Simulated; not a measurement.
The reference is MoSe2 in the 2H-MoS2 type structure (space group P6_3/mmc, No. 194; layered, stacked along the Cartesian z axis).

```yaml
crystal:
  lattice:
    - [3.22780, 0.00000, 0.00000]
    - [-1.61390, 2.79535, 0.00000]
    - [0.00000, 0.00000, 12.34694]
  atoms:
    - { symbol: Mo, position: [0.33333, 0.66667, 0.25000] }
    - { symbol: Mo, position: [0.66667, 0.33333, 0.75000] }
    - { symbol: Se, position: [0.33333, 0.66667, 0.61470] }
    - { symbol: Se, position: [0.66667, 0.33333, 0.11470] }
    - { symbol: Se, position: [0.66667, 0.33333, 0.38530] }
    - { symbol: Se, position: [0.33333, 0.66667, 0.88530] }
```

Levels (PAW): PBEsol-D3(BJ) (420 eV, no spin-orbit coupling); r2SCAN (500 eV, scalar-relativistic without spin-orbit coupling).

Its gap is 0.54 eV with PBEsol-D3(BJ) and 0.69 eV with r2SCAN.

The change: every Mo is replaced by W; the structure is relaxed again.

With PBEsol-D3(BJ) the gap becomes 0.68 eV.

Task: If the r2SCAN correction stayed the same, what would the r2SCAN gap be, and what does the r2SCAN run give?

Result: A rigid correction of +0.15 eV gives 0.83 eV. The r2SCAN run gives 0.83 eV, so the two effects roughly add.

Single points use the geometry relaxed with PBEsol-D3(BJ). With W present, leaving out spin-orbit coupling can change the band edges. No phonon test of stability was made.
